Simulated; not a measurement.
Starting structure for the (001) surface of zinc-blende AlAs, (2x2) As dimers with two H each (bottom of the slab: anion dimers, one H a dimer).

```xyz
42
Lattice="8.1015 0.0000 0.0000 0.0000 8.1015 0.0000 0.0000 0.0000 30.5000" Properties=species:S:1:pos:R:3 pbc="T T T"
As     0.0000     0.7759     9.6234
As     0.0000     3.2749     9.6234
As     4.0507     0.7759     9.6234
As     4.0507     3.2749     9.6234
Al     2.0254     0.0000    10.8530
Al     2.0254     4.0507    10.8530
Al     6.0761     0.0000    10.8530
Al     6.0761     4.0507    10.8530
As     2.0254     2.0254    12.2852
As     2.0254     6.0761    12.2852
As     6.0761     2.0254    12.2852
As     6.0761     6.0761    12.2852
Al     0.0000     2.0254    13.7173
Al     0.0000     6.0761    13.7173
Al     4.0507     2.0254    13.7173
Al     4.0507     6.0761    13.7173
As     0.0000     0.0000    15.1495
As     0.0000     4.0507    15.1495
As     4.0507     0.0000    15.1495
As     4.0507     4.0507    15.1495
Al     2.0254     0.0000    16.5816
Al     2.0254     4.0507    16.5816
Al     6.0761     0.0000    16.5816
Al     6.0761     4.0507    16.5816
As     2.0254     2.0254    18.0138
As     2.0254     6.0761    18.0138
As     6.0761     2.0254    18.0138
As     6.0761     6.0761    18.0138
Al     0.0000     2.0254    19.4460
Al     0.0000     6.0761    19.4460
Al     4.0507     2.0254    19.4460
Al     4.0507     6.0761    19.4460
As     0.7759     0.0000    20.8766
As     0.7759     4.0507    20.6366
As     3.2749     0.0000    20.6366
As     3.2749     4.0507    20.8766
H      0.0000     0.2299     8.1570
H      4.0507     0.2299     8.1570
H      0.2299     0.0000    22.3430
H      3.8209     0.0000    22.1030
H      0.2299     4.0507    22.1030
H      3.8209     4.0507    22.3430
```

Computed with PBE (plane waves to 420 eV, PAW).

Slab: 42 atoms, 14.2 Å thick at the start with caps and adatoms; k 3x3x1, smearing 0.025 eV, dipole-corrected; 8 atoms held, the rest relaxed; no symmetry held; no spin, no spin-orbit, no U. Held atoms (counted from 1): 9, 10, 11, 12, 13, 14, 15, 16.

Question: Which atoms move most when this structure relaxes, how far, and what energy is gained?

Answer: the energy falls by 3.10 eV; one top As–As bond broke (the two top dimers start equivalent but for the H atoms on the far side of the slab, so which of them breaks is nearly arbitrary); the two As atoms of each top pair end level with each other, and the H atoms on the broken pair end about 0.8 Å lower than those on the intact dimer. It is one candidate, not shown to be the stable structure of the face. Moves over a fifth of the largest (Å, atoms counted from 1):

```json
[
 {"atom": "H39", "Δx": "-1.48", "Δy": "0.01", "Δz": "-1.06"},
 {"atom": "H40", "Δx": "1.47", "Δy": "0.01", "Δz": "-0.81"},
 {"atom": "As35", "Δx": "0.49", "Δy": "0.01", "Δz": "0.47"},
 {"atom": "As33", "Δx": "-0.49", "Δy": "0.01", "Δz": "0.23"},
 {"atom": "H42", "Δx": "-0.33", "Δy": "-0.01", "Δz": "-0.30"}
]
```

Path of the relaxation:

| step | E − E_final (eV) |
|---|---|
| 1 | 3.103 |
| 3 | 1.547 |
| 5 | 1.425 |
| 7 | 1.338 |
| 10 | 0.484 |
| 12 | 0.048 |
| 14 | 0.007 |
| 16 | 0.000 |
